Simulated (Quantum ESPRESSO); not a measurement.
Convergence series on MnF2 (P4_2/mnm, 6 atoms in the cell)

```
MnF2
1.0
    4.87306     0.00000     0.00000
    0.00000     4.87306     0.00000
    0.00000     0.00000     3.31043
Mn F
2 4
Cartesian
  2.43653   2.43653   1.65522
  0.00000   0.00000   0.00000
  3.38761   3.38761   0.00000
  1.48545   1.48545   0.00000
  3.92198   0.95108   1.65522
  0.95108   3.92198   1.65522
```
Moments meant for the start (each program seeds them in its own way; μB, in the order of the atoms Mn Mn F F F F): 4.0 4.0 0.0 0.0 0.0 0.0.

Computed with PBEsol+U, PseudoDojo standard norm-conserving (PBESOL) pseudopotentials (plane waves; Quantum ESPRESSO).

The starting cell comes from a database of computed structures (which also holds hypothetical and non-ambient phases and stackings), without a prior relaxation at this level. The magnetic order here is ferromagnetic, as set by the start. Real MnF2 orders antiferromagnetically at low temperature, with no net moment, so the net moment and gap below belong to the ferromagnetic state and not to the ground state. With U or open f shells several self-consistent states can exist.

Held fixed: ecutwfc = 100 Ry; occupations = smearing; smearing = gauss; degauss = 0.0036749 Ry; nspin = 2; potentials = {Mn: Mn.upf, F: F.upf}; HUBBARD = atomic; U Mn-3d 3.9 eV; conv_thr = 1e-09 Ry; mixing_beta = 0.5.

ΔF is the free energy per atom less that of the last row (automatic 9 9 13 0 0 0).

```json
[
 {"K_POINTS": "automatic 1 1 1 0 0 0", "ΔF (meV/atom)": "451.3", "pressure (GPa)": "7.66", "largest force (eV/Å)": "0.176", "gap on the mesh (eV)": "–", "size of the net moment (μB/atom)": "1.67", "k-points": "1", "plane waves": "8963"},
 {"K_POINTS": "automatic 1 1 2 0 0 0", "ΔF (meV/atom)": "53.3", "pressure (GPa)": "3.35", "largest force (eV/Å)": "0.150", "gap on the mesh (eV)": "–", "size of the net moment (μB/atom)": "1.67", "k-points": "2", "plane waves": "9028"},
 {"K_POINTS": "automatic 2 2 3 0 0 0", "ΔF (meV/atom)": "1.79", "pressure (GPa)": "3.02", "largest force (eV/Å)": "0.009", "gap on the mesh (eV)": "2.154", "size of the net moment (μB/atom)": "1.67", "k-points": "6", "plane waves": "8988"},
 {"K_POINTS": "automatic 3 3 4 0 0 0", "ΔF (meV/atom)": "0.14", "pressure (GPa)": "2.98", "largest force (eV/Å)": "0.008", "gap on the mesh (eV)": "2.154", "size of the net moment (μB/atom)": "1.67", "k-points": "9", "plane waves": "9028"},
 {"K_POINTS": "automatic 3 3 5 0 0 0", "ΔF (meV/atom)": "0.04", "pressure (GPa)": "2.98", "largest force (eV/Å)": "0.009", "gap on the mesh (eV)": "2.154", "size of the net moment (μB/atom)": "1.67", "k-points": "9", "plane waves": "8980"},
 {"K_POINTS": "automatic 4 4 6 0 0 0", "ΔF (meV/atom)": "0.00", "pressure (GPa)": "2.98", "largest force (eV/Å)": "0.009", "gap on the mesh (eV)": "2.154", "size of the net moment (μB/atom)": "1.67", "k-points": "24", "plane waves": "9028"},
 {"K_POINTS": "automatic 5 5 7 0 0 0", "ΔF (meV/atom)": "0.00", "pressure (GPa)": "2.98", "largest force (eV/Å)": "0.009", "gap on the mesh (eV)": "2.154", "size of the net moment (μB/atom)": "1.67", "k-points": "24", "plane waves": "9000"},
 {"K_POINTS": "automatic 6 6 8 0 0 0", "ΔF (meV/atom)": "0.00", "pressure (GPa)": "2.98", "largest force (eV/Å)": "0.009", "gap on the mesh (eV)": "2.154", "size of the net moment (μB/atom)": "1.67", "k-points": "50", "plane waves": "9028"},
 {"K_POINTS": "automatic 7 7 10 0 0 0", "ΔF (meV/atom)": "0.00", "pressure (GPa)": "2.98", "largest force (eV/Å)": "0.009", "gap on the mesh (eV)": "2.154", "size of the net moment (μB/atom)": "1.67", "k-points": "60", "plane waves": "9028"},
 {"K_POINTS": "automatic 8 8 11 0 0 0", "ΔF (meV/atom)": "0.00", "pressure (GPa)": "2.98", "largest force (eV/Å)": "0.009", "gap on the mesh (eV)": "2.154", "size of the net moment (μB/atom)": "1.67", "k-points": "90", "plane waves": "9008"},
 {"K_POINTS": "automatic 9 9 13 0 0 0", "ΔF (meV/atom)": "0.00", "pressure (GPa)": "2.98", "largest force (eV/Å)": "0.009", "gap on the mesh (eV)": "2.154", "size of the net moment (μB/atom)": "1.67", "k-points": "105", "plane waves": "9016"}
]
```

Energy within 0.5 meV/atom of the last row: from K_POINTS = automatic 3 3 4 0 0 0 on; the one before it is off by 1.8 meV/atom.

Size of the net moment within 0.05 μB/atom of the last row: from K_POINTS = automatic 1 1 1 0 0 0 on, the coarsest one. The value it settles on is 1.7 μB/atom for the ferromagnetic order at this level of theory and with the other settings as held.

Gaps are taken between levels on the mesh.
